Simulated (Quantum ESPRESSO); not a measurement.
**A self-consistent single point of K₂I₄ZnO₁₄H₄ (C2, 25 atoms in the cell) with Quantum ESPRESSO**

Method of the run: PBEsol, GBRV 1.5 ultrasoft (PBESOL) pseudopotentials (plane waves; Quantum ESPRESSO).

The input file:

```fortran
&control
   calculation = 'scf',
   prefix = 'run',
   outdir = './out',
   pseudo_dir = './',
   tprnfor = .true.,
   tstress = .true.,
/
&system
   ibrav = 0,
   nat = 25,
   ntyp = 5,
   ecutwfc = 50,
   ecutrho = 250,
   occupations = 'smearing',
   smearing = 'fd',
   degauss = 0.0073499,
/
&electrons
   conv_thr = 1.0e-11,
   mixing_beta = 0.7,
/
ATOMIC_SPECIES
K     39.0983  k_pbesol_v1.4.uspp.F.UPF
I    126.9045  i_pbesol_v1.uspp.F.UPF
Zn    65.3800  zn_pbesol_v1.uspp.F.UPF
O     15.9990  o_pbesol_v1.2.uspp.F.UPF
H      1.0080  h_pbesol_v1.4.uspp.F.UPF
CELL_PARAMETERS angstrom
   6.8345580000    -3.8263800000     0.0000000000
   6.8345580000     3.8263800000     0.0000000000
  -4.8887540000     0.0000000000     6.5892930000
ATOMIC_POSITIONS crystal
K     0.5000000000    0.5000000000    0.0000000000
K     0.9710000000    0.0290000000    0.0000000000
I     0.4681050000    0.0085350000    0.9862400000
I     0.9914650000    0.5318950000    0.0137600000
I     0.9976500000    0.5601300000    0.5178600000
I     0.4398700000    0.0023500000    0.4821400000
Zn    0.0439200000    0.9560800000    0.5000000000
O     0.5594000000    0.0782000000    0.8770000000
O     0.9218000000    0.4406000000    0.1230000000
O     0.0768000000    0.6124000000    0.7822000000
O     0.3876000000    0.9232000000    0.2178000000
O     0.5601000000    0.7229000000    0.8708000000
O     0.2771000000    0.4399000000    0.1292000000
O     0.7557000000    0.5153000000    0.4160000000
O     0.4847000000    0.2443000000    0.5840000000
O     0.8825000000    0.8337000000    0.5308000000
O     0.1663000000    0.1175000000    0.4692000000
O     0.1900000000    0.0592000000    0.8313000000
O     0.9408000000    0.8100000000    0.1687000000
O     0.7842000000    0.2158000000    0.5000000000
O     0.3096000000    0.6904000000    0.5000000000
H     0.3441000000    0.5979000000    0.3979000000
H     0.4021000000    0.6559000000    0.6021000000
H     0.6987000000    0.2573000000    0.5560000000
H     0.7427000000    0.3013000000    0.4440000000
K_POINTS automatic
3 3 3  1 1 1
```

Log, with long lists cut:

```
     Message from routine setup:
     using ibrav=0 with symmetry is DISCOURAGED, use correct ibrav instead
     G-vector sticks info
     --------------------
     sticks:   dense  smooth     PW     G-vecs:    dense   smooth      PW
     Sum        3721    2983    851               155379   111151   17011

     bravais-lattice index     =            0
     lattice parameter (alat)  =      14.8018  a.u.
     unit-cell volume          =    2325.7549 (a.u.)^3
     number of atoms/cell      =           25
     number of atomic types    =            5
     number of electrons       =       154.00
     number of Kohn-Sham states=           92
     kinetic-energy cutoff     =      50.0000  Ry
     charge density cutoff     =     250.0000  Ry
     scf convergence threshold =      1.0E-11
     mixing beta               =       0.7000
     number of iterations used =            8  plain     mixing
     Exchange-correlation= SLA  PW   PSX  PSC
                           (   1   4  10   8   0   0   0)

     crystal axes: (cart. coord. in units of alat)
               a(1) = (   0.872559  -0.488509   0.000000 )
               a(2) = (   0.872559   0.488509   0.000000 )
               a(3) = (  -0.624141   0.000000   0.841246 )

     reciprocal axes: (cart. coord. in units 2 pi/alat)
               b(1) = (  0.573027 -1.023523  0.425143 )
               b(2) = (  0.573027  1.023523  0.425143 )
               b(3) = ( -0.000000  0.000000  1.188713 )

     ./k_pbesol_v1.4.uspp.F.UPF
     Pseudo is Ultrasoft + core correction, Zval =  9.0
     Using radial grid of  841 points,  6 beta functions with:
     Q(r) pseudized with  6 coefficients,  rinner =    1.500   1.500   1.500
                                                       1.500   1.500

     ./i_pbesol_v1.uspp.F.UPF
     Pseudo is Ultrasoft + core correction, Zval =  7.0
     Using radial grid of  893 points,  6 beta functions with:
   [... lines left out ...]
        25        H      tau(  25) = (   0.6338330  -0.2156278   0.3735133  )

     number of k points=    10  Fermi-Dirac smearing, width (Ry)=  0.0073
                       cart. coord. in units 2pi/alat
        k(    1) = (   0.1910091   0.0000000   0.3398329), wk =   0.1481481
        k(    2) = (   0.1910091   0.0000000  -0.4526421), wk =   0.1481481
        k(    3) = (   0.1910091   0.0000000  -0.0564046), wk =   0.1481481
        k(    4) = (  -0.1910091  -0.6823486   0.0564046), wk =   0.2962963
        k(    5) = (  -0.1910091  -0.6823486  -0.7360705), wk =   0.2962963
        k(    6) = (  -0.1910091  -0.6823486  -0.3398329), wk =   0.2962963
        k(    7) = (  -0.0000000  -0.3411743   0.1981188), wk =   0.2962963
        k(    8) = (  -0.0000000  -0.3411743  -0.5943563), wk =   0.1481481
        k(    9) = (  -0.5730272   0.0000000  -0.2270238), wk =   0.1481481
        k(   10) = (  -0.5730272   0.0000000  -1.0194988), wk =   0.0740741

     Dense  grid:   155379 G-vectors     FFT dimensions: (  75,  75,  80)

     Smooth grid:   111151 G-vectors     FFT dimensions: (  72,  72,  72)

     Initial potential from superposition of free atoms

     starting charge     152.9921, renormalised to     154.0000
     Self-consistent Calculation

     iteration #  1     ecut=    50.00 Ry     beta= 0.70
     Davidson diagonalization with overlap
     ethr =  1.00E-02,  avg # of iterations =  4.4

     total energy              =   -1287.00971844 Ry
     estimated scf accuracy    <       7.20163092 Ry

     iteration #  2     ecut=    50.00 Ry     beta= 0.70
     Davidson diagonalization with overlap
     ethr =  4.68E-03,  avg # of iterations =  3.0

     total energy              =   -1288.61777736 Ry
     estimated scf accuracy    <      10.84541688 Ry

     iteration #  3     ecut=    50.00 Ry     beta= 0.70
     Davidson diagonalization with overlap
     ethr =  4.68E-03,  avg # of iterations =  2.0

     total energy              =   -1290.55912753 Ry
     estimated scf accuracy    <       0.25926033 Ry

   [... 13 blocks of this kind left out ...]

     iteration # 17     ecut=    50.00 Ry     beta= 0.70
     Davidson diagonalization with overlap
     ethr =  1.00E-13,  avg # of iterations =  4.1

     total energy              =   -1290.65168308 Ry
     estimated scf accuracy    <          5.7E-11 Ry

     iteration # 18     ecut=    50.00 Ry     beta= 0.70
     Davidson diagonalization with overlap
     ethr =  1.00E-13,  avg # of iterations =  1.4
     End of self-consistent calculation

          k = 0.1910 0.0000 0.3398 ( 13891 PWs)   bands (ev):

  -118.6883 -73.0753 -73.0529 -73.0322 -22.9473 -22.6717 -17.7438 -17.5576
   -16.1873 -16.0053 -15.9036 -15.6824 -13.3581 -13.2819 -13.2165 -13.2046
   -13.0441 -13.0076 -12.9460 -12.8179  -6.9421  -6.8134  -6.5432  -6.4939
    -6.3655  -6.2958  -6.2779  -6.1828  -6.0407  -5.7209  -5.2633  -5.1553
    -3.0389  -1.9431  -1.7441  -1.6701  -1.5188  -1.3175  -1.2823  -1.1956
    -1.0481  -0.8065  -0.5170  -0.4759  -0.2079  -0.1308  -0.0152   0.0963
     0.1897   0.3090   0.7941   1.1639   1.3626   1.7188   1.7422   1.9634
     2.0253   2.1519   2.2162   2.2782   2.3545   2.5937   2.6510   2.7147
     2.7964   2.8456   2.8964   3.0307   3.0764   3.2196   3.2798   3.3863
     3.4287   3.4942   3.6304   3.7535   3.9904   7.7424   8.2273   8.4594
     8.8926   8.9480   9.3077   9.5513   9.9136  10.0296  10.1219  10.7138
    10.8123  11.4031  12.2031  12.3300

          k = 0.1910 0.0000-0.4526 ( 13878 PWs)   bands (ev):

  -118.6883 -73.0753 -73.0529 -73.0321 -22.9473 -22.6717 -17.7435 -17.5576
   -16.1242 -16.0767 -15.8589 -15.7358 -13.3613 -13.2366 -13.2029 -13.1448
   -13.0575 -13.0339 -12.9816 -12.8368  -6.8815  -6.7334  -6.5733  -6.5414
    -6.3516  -6.3047  -6.3022  -6.1738  -6.0209  -5.8526  -5.2556  -5.2297
    -3.0364  -1.8943  -1.7261  -1.5208  -1.4101  -1.2872  -1.1657  -1.0659
    -1.0043  -0.7808  -0.6002  -0.5641  -0.4623  -0.1449  -0.1222   0.0609
     0.2166   0.3154   0.7134   1.1301   1.4008   1.6909   1.8134   1.9559
     2.0447   2.1585   2.1935   2.3631   2.3994   2.5932   2.6524   2.7326
     2.8674   2.9182   2.9447   3.0052   3.0604   3.1406   3.2327   3.3171
     3.4189   3.4699   3.6250   3.7251   3.7890   7.9901   8.4004   8.7741
     8.9100   9.2886   9.3020   9.5665   9.6195   9.8314  10.1000  10.2545
    10.5461  11.4342  12.1877  12.3208

   [... 8 blocks of this kind left out ...]

     the Fermi energy is     5.8451 ev

!    total energy              =   -1290.65168308 Ry
     estimated scf accuracy    <          2.6E-12 Ry
     smearing contrib. (-TS)   =      -0.00000000 Ry
   [... lines left out ...]
     atom   13 type  4   force =     0.02074442   -0.03713364    0.01860763
     atom   14 type  4   force =    -0.04519227    0.02640704   -0.02381433
     atom   15 type  4   force =     0.04519227    0.02640704    0.02381433
     atom   16 type  4   force =     0.04065709    0.05114714    0.00341224
     atom   17 type  4   force =    -0.04065709    0.05114714   -0.00341224
     atom   18 type  4   force =    -0.02219109    0.03278414   -0.03551611
     atom   19 type  4   force =     0.02219109    0.03278414    0.03551611
     atom   20 type  4   force =     0.00000000   -0.55564347    0.00000000
     atom   21 type  4   force =     0.00000000    0.56591160    0.00000000
     atom   22 type  5   force =     0.05869480   -0.28752199   -0.44979029
     atom   23 type  5   force =    -0.05869480   -0.28752199    0.44979029
     atom   24 type  5   force =    -0.37880405    0.28131916    0.22117306
     atom   25 type  5   force =     0.37880405    0.28131916   -0.22117306

     Total force =     1.346151     Total SCF correction =     0.000005

          total   stress  (Ry/bohr**3)                   (kbar)     P=      120.16
   0.00072733   0.00000000  -0.00027640          106.99        0.00      -40.66
   0.00000000   0.00080986   0.00000000            0.00      119.13        0.00
  -0.00027640   0.00000000   0.00091325          -40.66        0.00      134.34

   JOB DONE.
```

The run converged in 18 iterations.

The starting cell comes from a database of published, mostly measured structures (it also holds non-ambient and calculated ones), without a prior relaxation at this level. Its lattice was rescaled by a random factor within 2.5 % of one. Forces in this geometry reach about 14.6 eV/Å. The largest act on the water molecules, whose O–H bonds are too short, as is common in structures from X-ray diffraction, and push H and O apart. These squeezed bonds also add to the pressure of about 12 GPa, so it doesn't tell how far the cell is from its equilibrium volume. For that, relax the atoms first.

Cost on one core of a shared machine: roughly 20 min.
